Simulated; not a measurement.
Take ZnCu$_{2}$GeS$_{4}$ (space group I-4, No. 82; a = 5.360 Å, c = 10.650 Å) as the base. Axes: x, y, z lie along a, b, c of the conventional cell.

Calculations: plane-wave PAW DFT at the PBE level (unnamed code 420 eV), no spin-orbit coupling.

Now apply this change: a pure shear with ε_yz = ε_zy = 0.0049, atoms relaxed at fixed cell.

### Question
Predict the stress tensor and what it implies for the stiffness.

### Answer
Stress of the strained cell less that of the base (GPa, compression positive):
```
   0.00    0.00    0.00
   0.00    0.00   -0.47
   0.00   -0.47    0.00
```

Then −Δσ/γ with γ = 2ε = 0.0098 gives relaxed-ion elastic constants: C44 ≈ 47 GPa.

No phonon test of stability was made. All final runs are without spin polarisation.
